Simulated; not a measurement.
Band offset of AlN/ZnO (10-10) on AlN by the potential line-up, from a (10-10) superlattice of 4 layers of AlN and 4 of ZnO (both in the wurtzite type), in-plane lattice that of AlN; the cell holds Al8N8Zn8O8. Offsets are the edge of ZnO less that of AlN.

Values marked by level come from PBE (plane waves to 420 eV, PAW); r2SCAN (plane waves to 500 eV, PAW); HSE06 (plane waves to 420 eV, PAW). Geometries and values that name no level are of the first. Scalar-relativistic, without spin–orbit coupling; PBE gaps are too small against experiment. Its k-point mesh 8×5×1, Fermi–Dirac width 0.01 eV. HSE06 ran on meshes of its own (6×4×4); its edges and gaps are taken over the mesh and over extra points off it, mostly where PBE has its edges.

| quantity (eV) | AlN | ZnO |
|---|---|---|
| valence edge over the bulk's mean potential (HSE06) | 2.729 | 2.380 |
| conduction edge over the same (HSE06) | 8.110 | 4.811 |

In the superlattice the mean electrostatic potential energy in ZnO lies -0.057 eV against that in AlN (PBE).

Q: Work out the offsets and the type of alignment.

A: Valence: 2.380 − (2.729) + (-0.057) = -0.41 eV. Conduction: 4.811 − (8.110) + (-0.057) = -3.36 eV. The junction is type II (staggered).
